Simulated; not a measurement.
Data:

```xyz
12
Lattice="6.6897 0.0000 0.0000 0.0000 6.6897 0.0000 3.3449 -3.3449 2.9681" Properties=species:S:1:pos:R:3 pbc="T T T"
O      5.4632     0.0000     1.8887
O      7.9163     3.3449     2.5635
O      5.4632     3.3449     2.5635
O      7.9163     0.0000     1.8887
O      3.3449     2.1183     1.0794
O      6.6897     2.1183     0.4047
O      6.6897     4.5715     0.4047
O      3.3449     4.5715     1.0794
Si     3.3449     3.3449     0.0000
Si     6.6897     3.3449     1.4841
Zr     3.3449     0.0000     1.4841
Zr     0.0000     0.0000     0.0000
```

No spin polarisation.

All numbers come from an electronic-structure code, PBEsol, PAW, cutoff 420 eV, no SOC. Γ-centred 6×6×6 mesh, Fermi–Dirac width 0.05 eV.

### Question
What is the computed mean in-plane stress (compression positive)?

### Answer
-3.9 GPa.

### Question
Predict the space group.

### Answer
I4_1/amd (No. 141).

The cells carry an imposed strain or load. No phonon test of stability was made. The cell was made from ZrSiO4 (space group I4_1/amd, No. 141) by this change: biaxial strain +1.11 %, plane normal [001], relaxed out of plane.
